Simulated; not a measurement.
The parent structure is MoTe2 (space group P6_3/mmc, No. 194; a = 3.497 Å, c = 13.696 Å; layered, stacked along the Cartesian z axis). Axes: x lies along a and z along c of the hexagonal cell.

Level of theory: PBE-D3(BJ), PAW, cutoff 420 eV, no spin-orbit coupling.

Perturbation: uniaxial strain ε_zz = −1.20 %, all other strain components held at zero, atoms relaxed at fixed cell.

Problem. Predict the stress tensor and what it implies for the stiffness.

Solution. Stress of the strained cell less that of the base (GPa, compression positive):
```
   0.21    0.00    0.00
   0.00    0.21    0.00
   0.00    0.00    0.90
```

Then −Δσ_ii/ε with ε = -0.0120 gives relaxed-ion elastic constants: C33 ≈ 75 GPa.

Whether these cells are dynamically stable was not tested. The D3 term's C6 switches between coordination references near this geometry, which can add small steps to energies.
